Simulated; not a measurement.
## InSb: Sb vacancy

The reference is a 16-atom supercell of InSb in the rock salt structure (not the zinc blende structure that InSb has at ambient conditions; space group Fm-3m, No. 225; a = 6.0880 Å) at its relaxed geometry.

Now apply this change: one Sb atom is removed, atoms relaxed at fixed cell.

Calculations: r2SCAN (plane waves to 500 eV, PAW, no spin-orbit coupling). k-mesh 5×5×5 (Γ-centred); smearing 0.05 eV (Fermi–Dirac).

```csv
quantity,base,changed,shift
energy gained by relaxation,–,0.12 eV,–
mean distance from the defect site to its nearest host atoms,3.04 Å,3.15 Å,+0.11 Å
```

Cost of the whole job for the changed cell (relaxation, final SCF and bands): about 2.5 core-minutes (a rough figure).

The supercell is small and neutral, with no finite-size correction: defects see their images. Each relaxation kept the symmetry of its starting cell; stability was not tested.

The program is an electronic-structure code.
